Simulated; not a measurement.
Starting structure for H on the 1x1 (0001) surface of TiB2 (cut with top plane Ti), one in a 2x2 cell, started at the site 'over B at depth 1.5 Å'.

```xyz
41
Lattice="6.0645 0.0000 0.0000 -3.0322 5.2520 0.0000 0.0000 0.0000 29.0000" Properties=species:S:1:pos:R:3 pbc="T T T"
Ti     0.0000     0.0000     9.7248
Ti    -1.5161     2.6260     9.7248
Ti     3.0322     0.0000     9.7248
Ti     1.5161     2.6260     9.7248
B      0.0000     1.7507    11.2581
B     -1.5161     4.3767    11.2581
B      3.0322     1.7507    11.2581
B      1.5161     4.3767    11.2581
B      1.5161     0.8753    11.2581
B      0.0000     3.5013    11.2581
B      4.5484     0.8753    11.2581
B      3.0322     3.5013    11.2581
Ti     0.0000     0.0000    12.8782
Ti    -1.5161     2.6260    12.8782
Ti     3.0322     0.0000    12.8782
Ti     1.5161     2.6260    12.8782
B      0.0000     1.7507    14.5000
B     -1.5161     4.3767    14.5000
B      3.0322     1.7507    14.5000
B      1.5161     4.3767    14.5000
B      1.5161     0.8753    14.5000
B      0.0000     3.5013    14.5000
B      4.5484     0.8753    14.5000
B      3.0322     3.5013    14.5000
Ti     0.0000     0.0000    16.1218
Ti    -1.5161     2.6260    16.1218
Ti     3.0322     0.0000    16.1218
Ti     1.5161     2.6260    16.1218
B      0.0000     1.7507    17.7419
B     -1.5161     4.3767    17.7419
B      3.0322     1.7507    17.7419
B      1.5161     4.3767    17.7419
B      1.5161     0.8753    17.7419
B      0.0000     3.5013    17.7419
B      4.5484     0.8753    17.7419
B      3.0322     3.5013    17.7419
Ti     0.0000     0.0000    19.2752
Ti    -1.5161     2.6260    19.2752
Ti     3.0322     0.0000    19.2752
Ti     1.5161     2.6260    19.2752
H      0.0000     1.7507    20.1552
```

The numbers are results of PBE (plane waves to 420 eV, PAW), not measurements.

Slab: 41 atoms, 9.6 Å thick at the start under the adsorbate (thin: gaps and levels are the slab's own); k 5x5x1, smearing 0.1 eV, dipole-corrected; 16 atoms held, the rest relaxed; symmetry of the start imposed; no spin, no spin-orbit, no U, no dispersion correction. Held atoms (counted from 1): 1, 2, 3, 4, 5, 6, 7, 8, 9, 10, 11, 12, 13, 14, 15, 16.

Problem. Which atoms move most when this structure relaxes, how far, and what energy is gained?

Solution. the energy falls by 0.061 eV. At the end it is bonded to 3 Ti. In PBE it is, or lies within 0.03 eV of, the lowest of the starts that converged. Moves over a fifth of the largest (Å, atoms counted from 1):

```csv
atom,Δx,Δy,Δz
H41,0.00,0.00,0.16
B29,0.00,0.00,-0.04
Ti37,0.00,0.03,0.00
Ti38,0.03,-0.02,0.00
Ti40,-0.03,-0.02,0.00
```

Path of the relaxation:

```
step  E − E_final (eV)  largest force component (eV/Å)
----  ----------------  ------------------------------
1                0.061                           0.500
2                0.003                           0.120
3                0.000                           0.035
4                0.000                           0.007
```
